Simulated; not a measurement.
```
CELL_PARAMETERS angstrom
      4.42566     0.00000     0.00000
     -2.21283     3.83273     0.00000
      0.00000     0.00000    32.57616
ATOMIC_POSITIONS crystal
  Hg 0.00000 0.00000 0.00000
  Se 0.00000 0.00000 0.08347
  Hg 0.66667 0.33333 0.11113
  Se 0.66667 0.33333 0.19437
  Hg 0.33333 0.66667 0.22210
  Se 0.33333 0.66667 0.30560
  Hg 0.66667 0.33333 0.33333
  Se 0.66667 0.33333 0.41680
  Hg 0.33333 0.66667 0.44446
  Se 0.33333 0.66667 0.52771
  Hg 0.00000 0.00000 0.55544
  Se 0.00000 0.00000 0.63893
  Hg 0.33333 0.66667 0.66666
  Se 0.33333 0.66667 0.75013
  Hg 0.00000 0.00000 0.77780
  Se 0.00000 0.00000 0.86104
  Hg 0.66667 0.33333 0.88877
  Se 0.66667 0.33333 0.97227
```

The numbers are results of PBE (plane waves to 420 eV, PAW), not measurements. Spin–orbit coupling is left out; with elements this heavy it can move edges by tenths of an eV. Its k-point mesh 12×12×2, Fermi–Dirac width 0.01 eV.

### Question
Which polytype is this, and how does it compare with the cubic form?

### Answer
HgSe 9R (hch), stacking ACBCBABAC, hexagonality 67 %, space group R3m (a stacking that need not occur in nature); +3.9 meV/atom against 3C, layer spacing over a = 0.8179 (ideal 0.8165), PBE gap 0.00 eV.
